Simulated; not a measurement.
Formation energies of neutral defects against the elements (graphite for carbon, diatomic gases, S8), in monolayer 1H WS2 (eV), each at one geometry relaxed with PBE and evaluated with PBE, r2SCAN. Details: 48-site cell; 3×3×1 Γ-centred k-points; no spin–orbit coupling; energies good to tenths of an eV.

| defect | PBE | r2SCAN |
|---|---|---|
| Te on the S site | 1.25 | 1.38 |
| O on the S site | -1.34 | -1.34 |
| Pt on the S site | 2.93 | 3.18 |
| S vacancy | 2.83 | 3.15 |
| Se on the S site | 0.42 | 0.48 |

PBE less r2SCAN: over the 5 rows with both numbers (drawn at random from the settled rows of this host; unsettled states are left out), mean -0.15 eV, median -0.13 eV, mean size 0.15 eV, from -0.32 to 0.00 eV.
